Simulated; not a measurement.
Input of the mobility step, PBEsol, finite-displacement electron-phonon coupling, linearised Boltzmann equation, C (Fd-3m). Condition of this run: measured lattice constant, not relaxed.

Input:
```
crystal:
  lattice:
    - [0.0, 1.785, 1.785]
    - [1.785, 0.0, 1.785]
    - [1.785, 1.785, 0.0]
  atoms:
    - { symbol: C, position: [0.0, 0.0, 0.0] }
    - { symbol: C, position: [0.25, 0.25, 0.25] }
kpoints:
  mp_grid: { grid: [8, 8, 8] }
hamiltonian:
  xc: pbesol
  pseudopotentials: { kind: paw }
scf:
  occupations: { method: fixed }
phonons:
  supercell: [4, 4, 4]
  carrier_mobility: { temperatures: [150, 200, 250, 300, 350, 400, 500, 600] }
```

An excerpt of its output:

```
--- Carrier mobility (electrons): potentials and phonons of a 4×4×4 supercell ---
  scattering by the run's harmonic phonons alone; scattering by impurities, by other carriers and their screening is left out, and so is spin–orbit coupling
  band edge at 17.2431 eV
  valley at (0.0000 0.3689 0.3689), 6 points alike, 0.00 meV above the edge
  a displaced site's charge and quadrupole, each over the dielectric constant: up to 0.000 e and 0.222 e·Å; the charges' sum missed by 0.132 e
  the run chose the mesh 122×122×122 (1.5 steps from a valley's bottom to the thermal energy of 150 K, as the couplings on a denser one leave too little of the memory); type phonons.carrier_mobility.mesh for another
  mobility, cm²/(V·s), of a tensor a third of its trace; what the velocities' spread within the cells of the mesh adds; mean energy transported, in kT; Lorenz number, in (k/e)²:
           mesh  steps/k_T     T (K)         cm⁻³     solution         MRTA        SERTA  in cells    energy    Lorenz
    122×122×122       1.46    150.00          few     5.4593e3     5.4367e3     5.2884e3    7.86 %     1.964     1.909
    122×122×122       1.69    200.00          few     3.4141e3     3.4014e3     3.3076e3    5.93 %     1.958     1.837
    122×122×122       1.89    250.00          few     2.3140e3     2.3056e3     2.2443e3    4.73 %     1.940     1.703
    122×122×122       2.07    300.00          few     1.6261e3     1.6201e3     1.5801e3    3.92 %     1.910     1.542
    122×122×122       2.24    350.00          few     1.1682e3     1.1638e3     1.1378e3    3.35 %     1.873     1.388
    122×122×122       2.39    400.00          few     8.5642e2     8.5309e2     8.3621e2    2.93 %     1.832     1.262
    122×122×122       2.67    500.00          few     4.9112e2     4.8924e2     4.8177e2    2.38 %     1.751     1.114
    122×122×122       2.93    600.00          few     3.0645e2     3.0537e2     3.0175e2    2.04 %     1.688     1.073
       61×61×61       0.73    150.00          few     5.9037e3     5.8709e3     5.8426e3   30.71 %     1.872     1.889
       61×61×61       0.85    200.00          few     3.5856e3     3.5693e3     3.5432e3   23.71 %     1.896     1.840
       61×61×61       0.95    250.00          few     2.3882e3     2.3782e3     2.3573e3   19.10 %     1.898     1.714
       61×61×61       1.04    300.00          few     1.6587e3     1.6520e3     1.6367e3   15.83 %     1.884     1.551
       61×61×61       1.12    350.00          few     1.1832e3     1.1784e3     1.1676e3   13.49 %     1.857     1.395
       61×61×61       1.20    400.00          few     8.6341e2     8.5987e2     8.5247e2   11.78 %     1.821     1.267
       61×61×61       1.34    500.00          few     4.9274e2     4.9080e2     4.8738e2    9.53 %     1.747     1.115
       61×61×61       1.46    600.00          few     3.0682e2     3.0572e2     3.0406e2    8.12 %     1.686     1.073
  SERTA leaves out what is scattered into a state
  not converged in the mesh: from the mesh of half the divisions the mobility moves by up to 8.14 %; 7.9 % of it stand in the velocities' spread within the cells; MRTA moves by up to 7.99 %; SERTA moves by up to 10.48 % and is not to be used
  the changes of the potential over all sites missed a rigid shift's by 0.00 % (the site terms' by 0.43 %)
  the long waves of the potentials, up to 0.762 1/Å, are read off 3 elongated supercells
  the phonons are corrected at the wavevectors of the elongated supercells: the repeat alone misses a frequency there by up to 2.90 %, and what leaves one of them out by up to 1.66 %
```

Scattering by harmonic phonons alone: no impurities, screening or carrier-carrier scattering, bands fixed at 0 K. From a coarser fine mesh the full solution and MRTA move by up to 8 % and SERTA by up to 10 %, the most at 150 K. The mesh was bound by memory.
